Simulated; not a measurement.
# BAs: element substitutions

The parent structure is BAs in the zinc blende structure (space group F-43m, No. 216).

```
BAs
1.0
    0.00000     2.40468     2.40468
    2.40468     0.00000     2.40468
    2.40468     2.40468     0.00000
As B
1 1
Direct
  0.75000   0.75000   0.75000
  0.00000   0.00000   0.00000
```

Each row replaces one element on all its sites; cell and atoms are relaxed.

Calculations: unnamed code, PBE, PAW, cutoff 420 eV, no spin-orbit coupling, earlier PAW set.

```tsv
change	density	shortest interatomic distance	band gap
base	5.12 g/cm³	208.3 pm	1.21 eV
B → Ga	5.06 g/cm³	248.8 pm	0.16 eV
B → Pt	10.08 g/cm³	243.5 pm	zero
B → In	5.32 g/cm³	267.9 pm	zero
B → Ru	7.14 g/cm³	236.9 pm	zero
```

No phonon test of stability was made. As relaxed here, PtAs and RuAs are hypothetical phases, not in the database extracts checked. All final runs are without spin polarisation. An odd electron count without spin: PtAs and RuAs. PtAs has a high density of states at the Fermi level and may be magnetic at this level. The zero or small gap of GaAs and InAs can change with the level of theory.
